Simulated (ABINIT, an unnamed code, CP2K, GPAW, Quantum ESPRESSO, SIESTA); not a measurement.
## One structure in several programs: SnAs (Fm-3m, 2 atoms in the cell)

Self-consistent single point.

```xyz
2
Lattice="0.0000 2.8769 2.8769 2.8769 0.0000 2.8769 2.8769 2.8769 0.0000" Properties=species:S:1:pos:R:3 pbc="T T T"
Sn     2.8769     2.8769     2.8769
As     0.0000     0.0000     0.0000
```

All programs got the same cell, k-point mesh and kind of occupations (in the unnamed code's words: kpoints.mp_grid.grid = 10 10 10; scf.occupations.method = gaussian; scf.occupations.width = 0.0147 Ry); potentials, basis and cutoffs are each program's usual ones.

```json
[
 {"code": "ABINIT", "model": "PBEsol, PAW (JTH v2.0 PBE PAW, files made for PBE)", "pressure (GPa)": "-1.43", "k-points": "47", "cutoff": "544 eV"},
 {"code": "CP2K", "model": "PBEsol, GPW, DZVP-MOLOPT-SR-GTH basis, GTH-PBE potentials (GTH_POTENTIALS)", "pressure (GPa)": "1.94", "k-points": "504", "cutoff": "grid 400 Ry"},
 {"code": "unnamed code", "model": "PBEsol, PAW files made with PBE", "pressure (GPa)": "-1.46", "k-points": "47", "cutoff": "30.9 Ry"},
 {"code": "GPAW", "model": "PBEsol, GPAW PAW datasets PBEsol (made by gpaw-setup)", "pressure (GPa)": "-1.62", "k-points": "47", "cutoff": "600 eV"},
 {"code": "Quantum ESPRESSO", "model": "PBEsol, PseudoDojo standard norm-conserving (PBESOL) pseudopotentials", "pressure (GPa)": "-1.46", "k-points": "47", "cutoff": "85 Ry"},
 {"code": "SIESTA", "model": "GGA PBEsol, numerical atomic orbitals DZP, PseudoDojo PBEsol standard norm-conserving potentials (rewritten from UPF to PSML)", "pressure (GPa)": "-0.49", "k-points": "560", "cutoff": "grid 400 Ry"}
]
```

The spread over the programs that give each value: pressure within 3.56 GPa.

The starting cell comes from a database of computed structures (which also holds hypothetical and non-ambient phases and stackings), without a prior relaxation at this level.

Problem. Why do the programs differ, and what cannot be compared?

Solution. Differences of this kind can come from the potentials, where these differ, and from what each basis and cutoff leave unconverged. The valence holds different numbers of electrons (ABINIT 29, CP2K 9, the unnamed code 29, GPAW 19, Quantum ESPRESSO 29, SIESTA 29). The zero of total energies and Fermi levels follows the potentials and each program's conventions, so they are not compared here. CP2K and SIESTA use small atom-centred bases, whose incompleteness enters pressures, forces and empty levels differently from a plane-wave cutoff. The unnamed code's pressure is given at a fixed set of plane waves, as the other plane-wave codes print theirs. The programs reduce the same mesh by symmetry to different extents, which changes the work and not the result. In the pressure, CP2K (by 3.40) lies more than 1 GPa from the median of the plane-wave programs.

Left out of this page: Elk and FLEUR (not drawn, or without a comparable value).

Keys are those of the unnamed code.
